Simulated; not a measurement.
**TiB2, alloy series**

Base system: TiB2 (space group P6/mmm, No. 191).

```
CELL_PARAMETERS angstrom
      3.03184     0.00000     0.00000
     -1.51592     2.62565     0.00000
      0.00000     0.00000     3.22428
ATOMIC_POSITIONS crystal
  Ti 0.00000 0.00000 0.00000
  B  0.33333 0.66667 0.50000
  B  0.66667 0.33333 0.50000
```

The other end (x = 1) is HfB$_{2}$ (space group P6/mmm, No. 191): 9.96 Å³/atom, gap zero.

Hf replaces a fraction x of Ti; each row is one arrangement (x, atoms in the cell, starting space group or random), fully relaxed.

Calculations: PBE, no spin-orbit coupling, earlier PAW set.

| Hf fraction x | volume per atom (Å³/atom) |
|---|---|
| 0 | 8.556 |
| 0.25 (P6/mmm, 12 atoms) | 8.945 |
| 0.25 (Pmmm, 12 atoms) | 8.944 |
| 0.25 (Immm, 12 atoms) | 8.933 |
| 0.333 (P6/mmm, 9 atoms) | 9.069 |
| 0.5 (Cmcm, 12 atoms) | 9.291 |
| 0.5 (C2/m, 12 atoms) | 9.301 |
| 0.75 (Pmmm, 12 atoms) | ? |
| 1 | 9.957 |

Fit V(x) = (1 − x) V(0) + x V(1) − b x(1 − x) with the ends held (b = 0 is Vegard's rule) to the rows shown and predict the withheld row.

Least squares on the printed values gives b = -0.18 Å³/atom, against 9.607 Å³/atom from the straight line alone (largest residual 0.010 Å³/atom); this predicts 9.640 Å³/atom, and the run gives 9.636 Å³/atom, 0.004 lower.

These are small ordered cells, not random alloys; other orderings at the same x differ. Whether these cells are dynamically stable was not tested. The final runs are not spin-polarised.
